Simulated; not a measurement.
# (Hf,Ta)O(O,N): HfTa7N7O9

A 48-atom cell of (Hf,Ta)O(O,N) started in the polar orthorhombic (Pca2_1) structure, site fractions Hf 0.125, Ta 0.875, O 0.125, N 0.875, short-range order 0.00 among the nearest mixed sites of the first mixed sublattice (0 is random, a negative value favours unlike neighbours), space group P1 at the end.

The mixing enthalpy is taken against the end members in the polar orthorhombic (Pca2_1) type (which need not be the stable form of every end member), relaxed in the same cell and mesh.

Values marked by level come from PBE (plane waves to 420 eV, PAW); PBE with spin-orbit coupling (plane waves to 420 eV, PAW). Geometries and values that name no level are of the first. Values not marked SOC have no spin–orbit coupling; the runs are not spin-polarised; PBE gaps are too small against experiment. Its k-point mesh 3×3×3, Fermi–Dirac width 0.01 eV.

- volume per atom: 10.70 Å³
- N–Ta bonds (within 1.22 times the sum of covalent radii): 2.103 Å on average, from 2.008 to 2.215 (50)
- O–Ta bonds (within 1.22 times the sum of covalent radii): 2.130 Å on average, from 1.957 to 2.292 (48)
- Hf–O bonds (within 1.22 times the sum of covalent radii): 2.196 Å on average, from 2.049 to 2.321 (8)
- Hf–N bonds (within 1.22 times the sum of covalent radii): 2.161 Å on average, from 2.113 to 2.220 (6)
- mixing enthalpy per site of the first mixed sublattice: 76 meV
- departure of the mean lattice parameter from Vegard's line: under 0.15 %, inside the noise of the relaxations
- PBE gap over the mesh and listed points off it: 1.93 eV
- PBE+SOC gap over the mesh and listed points off it: 1.93 eV

```
CELL_PARAMETERS angstrom
      5.17974     4.94375     5.05765
     -5.17127     4.90954    -5.03245
     -5.16413     4.93489     5.05017
ATOMIC_POSITIONS crystal
  Ta 0.15757 0.51970 0.60959
  Ta 0.15800 0.01916 0.10672
  Ta 0.64989 0.51189 0.11965
  Ta 0.65934 0.01204 0.60987
  Ta 0.85067 0.48948 0.38208
  Hf 0.84366 0.99283 0.88777
  Ta 0.34475 0.48154 0.88992
  Ta 0.34442 0.98070 0.38793
  Ta 0.36860 0.26517 0.64437
  Ta 0.38342 0.77100 0.13320
  Ta 0.87591 0.26938 0.14132
  Ta 0.87978 0.76805 0.63243
  Ta 0.61959 0.72848 0.36030
  Hf 0.62720 0.24028 0.86252
  Ta 0.13070 0.73468 0.85736
  Ta 0.11951 0.23070 0.36171
  O  0.21623 0.34339 0.50286
  O  0.21905 0.84892 0.99638
  O  0.72206 0.35118 0.01034
  O  0.71357 0.84478 0.50155
  O  0.78321 0.54235 0.60723
  O  0.77923 0.03758 0.12542
  O  0.28228 0.53377 0.11887
  O  0.28031 0.02895 0.62499
  O  0.10186 0.09544 0.87269
  O  0.09783 0.59998 0.36697
  O  0.59400 0.09776 0.37592
  O  0.59922 0.59614 0.87116
  O  0.90258 0.78630 0.24534
  O  0.90797 0.29117 0.74294
  O  0.40016 0.78067 0.74719
  O  0.40190 0.28072 0.25353
  N  0.59594 0.47729 0.38541
  N  0.59004 0.97767 0.87418
  N  0.09813 0.48345 0.88238
  N  0.09589 0.98165 0.37991
  N  0.40139 0.27443 0.85978
  N  0.40446 0.77260 0.36356
  N  0.90076 0.27278 0.36772
  O  0.90352 0.76535 0.86199
  O  0.61674 0.23488 0.60803
  N  0.61058 0.72698 0.11921
  N  0.11444 0.23342 0.11556
  N  0.11126 0.73178 0.61487
  N  0.38414 0.52188 0.63115
  N  0.37992 0.01728 0.13606
  N  0.89100 0.53244 0.12930
  N  0.88731 0.01793 0.62474
```
